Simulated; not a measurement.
Reference: KNbO3 (P4mm), PBEsol, rigid bands (plane waves, PAW, scalar-relativistic); axes and stresses refer to this cell.

```
KNbO3
1.0
    3.96942     0.00000     0.00000
    0.00000     3.96942     0.00000
    0.00000     0.00000     4.06696
K Nb O
1 1 3
Direct
  0.50000   0.50000   0.49945
  0.00000   0.00000   0.01432
  0.50000   0.00000   0.97474
  0.00000   0.50000   0.97474
  0.00000   0.00000   0.47155
```

electron mass along z: 12.4 mₑ
band gap: 1.57 eV
Seebeck coefficient, n-type 1e19 cm⁻³: -282 μV/K

Problem. Change: functional PBE, cell relaxed with it. What happens to electron mass along z, band gap, Seebeck coefficient, n-type 1e19 cm⁻³?

Solution. electron mass along z rises to 19.2 mₑ; band gap moves little, to 1.60 eV; Seebeck coefficient, n-type 1e19 cm⁻³ rises in size to -296 μV/K.

Masses are for dilute carriers at 300 K, harmonic means over directions unless an axis is named. Seebeck coefficients are for the stated density at 300 K, with one relaxation time for all states and whether or not that doping can be reached. Spin-orbit coupling is left out unless a row names it.
